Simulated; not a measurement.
Start of a relaxation of Al(As,N) alloy cell Al16As15N (zinc blende start), prepared with a machine-learned potential:

```
CELL_PARAMETERS angstrom
     -5.64671     5.64671     5.64671
      5.64671    -5.64671     5.64671
      5.64671     5.64671    -5.64671
ATOMIC_POSITIONS crystal
  Al 0.99727 0.24504 0.74727
  Al 0.95213 0.50000 0.50000
  Al 0.99727 0.74727 0.24504
  Al 0.25223 0.00223 0.75496
  Al 0.00496 0.00223 0.00223
  Al 0.24777 0.25273 0.50000
  Al 0.24777 0.50000 0.25273
  Al 0.49504 0.74727 0.74727
  Al 0.25223 0.75496 0.00223
  Al 0.50273 0.99777 0.50000
  Al 0.54786 0.29786 0.29786
  Al 0.75000 0.50000 0.70213
  Al 0.50273 0.50000 0.99777
  Al 0.75000 0.70213 0.50000
  Al 0.75000 0.99777 0.25273
  Al 0.75000 0.25273 0.99777
  As 0.25000 0.50000 0.00000
  As 0.23554 0.73949 0.73949
  As 0.25000 0.00000 0.50000
  As 0.50395 0.25395 0.01446
  As 0.26446 0.25395 0.25395
  As 0.51051 0.50000 0.74605
  As 0.51051 0.74605 0.50000
  As 0.75000 0.00000 0.00000
  As 0.50395 0.01446 0.25395
  As 0.75000 0.26051 0.74605
  N  0.75000 0.50000 0.50000
  As 0.98949 0.73949 0.98554
  As 0.75000 0.74605 0.26051
  As 0.98949 0.98554 0.73949
  As 0.99605 0.26051 0.50000
  As 0.99605 0.50000 0.26051
```

The numbers are results of PBE (plane waves to 420 eV, PAW), not measurements. No spin–orbit coupling. Its k-point mesh 3×3×3, Fermi–Dirac width 0.01 eV.

Held fixed: nothing of the cell; free forces relaxed under 0.03 eV/Å.

Question: What does it relax into, and how much energy is released?

Answer: The energy falls by 0.111 eV, and the end has space group I-43m, which the start had and the run cannot lower.

```
CELL_PARAMETERS angstrom
     -5.63606     5.63606     5.63606
      5.63606    -5.63606     5.63606
      5.63606     5.63606    -5.63606
ATOMIC_POSITIONS crystal
  Al 0.99601 0.24376 0.74601
  Al 0.95655 0.50000 0.50000
  Al 0.99601 0.74601 0.24376
  Al 0.25224 0.00224 0.75624
  Al 0.00624 0.00224 0.00224
  Al 0.24776 0.25399 0.50000
  Al 0.24776 0.50000 0.25399
  Al 0.49376 0.74601 0.74601
  Al 0.25224 0.75624 0.00224
  Al 0.50399 0.99776 0.50000
  Al 0.54345 0.29345 0.29345
  Al 0.75000 0.50000 0.70655
  Al 0.50399 0.50000 0.99776
  Al 0.75000 0.70655 0.50000
  Al 0.75000 0.99776 0.25399
  Al 0.75000 0.25399 0.99776
  As 0.25000 0.50000 0.00000
  As 0.23614 0.74184 0.74184
  As 0.25000 0.00000 0.50000
  As 0.50570 0.25570 0.01386
  As 0.26386 0.25570 0.25570
  As 0.50816 0.50000 0.74430
  As 0.50816 0.74430 0.50000
  As 0.75000 0.00000 0.00000
  As 0.50570 0.01386 0.25570
  As 0.75000 0.25816 0.74430
  N  0.75000 0.50000 0.50000
  As 0.99184 0.74184 0.98614
  As 0.75000 0.74430 0.25816
  As 0.99184 0.98614 0.74184
  As 0.99430 0.25816 0.50000
  As 0.99430 0.50000 0.25816
```
